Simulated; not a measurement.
## MgTe: Mg interstitial (started 2.62 Å from the nearest host atom)
Base system: a 24-atom supercell of MgTe in the wurtzite structure (space group P6_3mc, No. 186; a = 4.561 Å, c = 7.413 Å) at its relaxed geometry.

The change: a neutral Mg interstitial (started 2.62 Å from the nearest host atom), atoms relaxed at fixed cell.

Calculations: PBEsol (PAW; 420 eV plane waves; no SOC), earlier PAW set. k-mesh 3×3×3 (Γ-centred); smearing 0.01 eV (Fermi–Dirac).

```csv
quantity,base,changed,shift
pressure,0.0 GPa,0.9 GPa,+0.9 GPa
gap of the supercell,2.39 eV,0.27 eV,-2.12 eV
largest displacement of a host atom from its site in the perfect cell,–,0.22 Å,–
final site of the added atom,–,6 Te at 3.05–3.63 Å (octahedral),–
```

The cell is small, so the values are those of an ordered compound at a high defect concentration; dilute-limit values will differ. The defect cell had no symmetry at the start (P1), so none held the atoms in place; another interstitial site may still be lower in energy. Spin-orbit coupling, missing from the scalar runs, can matter with Te. Starting moments died away, wholly or in part, for Mg interstitial (started 2.62 Å from the nearest host atom); another magnetic solution may exist. The defect cell is spin-polarised and ends with 0.0 μB.
